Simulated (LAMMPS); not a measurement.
Symmetric tilt boundaries about [001] in Mo (bcc) at 0 K, each the lowest of many starting structures.

Level of theory: machine-learned potential (static), pair style snap, file Mo_Zuo_JPCA2020.quadratic.snap; code LAMMPS.

| rotation (°) | energy | Σ | excess volume | plane |
|---|---|---|---|---|
| 22.6 | 1.98 J/m² | 13 | 0.23 Å | (510) |
| 28.1 | 2.21 J/m² | 17 | 0.26 Å | (410) |
| 36.9 | 2.07 J/m² | 5 | 0.34 Å | (310) |
| 53.1 | 2.06 J/m² | 5 | 0.27 Å | (210) |
| 67.4 | 1.95 J/m² | 13 | 0.24 Å | (320) |
| 73.7 | 1.65 J/m² | 25 | 0.18 Å | (430) |
